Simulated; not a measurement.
Cubic perovskite TlCdF₃, treated with revPBE (PAW).

Run with plane-wave cutoff 520 eV, 8×8×8 k mesh, Fermi–Dirac smearing 0.01 eV, scalar-relativistic PAW data made under PBE.

A third-order Birch–Murnaghan fit to the energies gives V0 = 18.947 Å³/atom, B0 = 48.1 GPa, B′ = 4.9.

```csv
V (Å³/atom),P (GPa)
17.810,3.46
18.189,(withheld)
18.568,(withheld)
18.947,0.00
19.326,-0.91
19.705,(withheld)
20.084,(withheld)
```

Q: Estimate the withheld pressures from this fit; the answers are the runs' own values.

A: 
- 18.189, P (GPa): 2.17
- 18.568, P (GPa): 1.02
- 19.705, P (GPa): -1.71
- 20.084, P (GPa): -2.43

The formula P = (3/2) B0 (x^(7/3) − x^(5/3)) [1 + (3/4)(B′ − 4)(x^(2/3) − 1)] with x = V0/V meets the computed pressures within 0.01 GPa when these rounded values are put in.

Note: the cell is over a tenth larger than the published one: the level's own overestimate first of all, though another phase or state, or a fault of the published cell, is possible.

Spin–orbit coupling is not included; it can shift volumes and moduli of such heavy elements.
